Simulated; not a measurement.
Start from PbI2 in the CdI2 type structure (space group P-3m1, No. 164; a = 4.5599 Å, c = 7.0539 Å).

Calculations: r2SCAN+rVV10, PAW, 500 eV (spin-orbit coupling left out).

Free-standing slabs (3 atom(s) a layer) normal to the stacking axis with 15 Å of vacuum; in-plane cell relaxed.

One change was made to it. Results:

```
quantity                     base           after
------------------------  -------  --------------
electron mass (in plane)        –  0.25 mₑ (at Γ)
band gap                  2.58 eV         2.67 eV
gap character                   –     direct at Γ
```

Problem. Which of these changes matches the shifts?
A. 2 layers
B. 1 layer
C. 4 layers

Solution. C, 4 layers. For comparison, the band gap in the other runs: 1 layer gives 2.95 eV; 2 layers gives 2.82 eV.

With I and Pb present, leaving out spin-orbit coupling can change the band edges. Masses are band curvatures over ±0.01 Å⁻¹ around the edge. Stability against distortions was not tested.
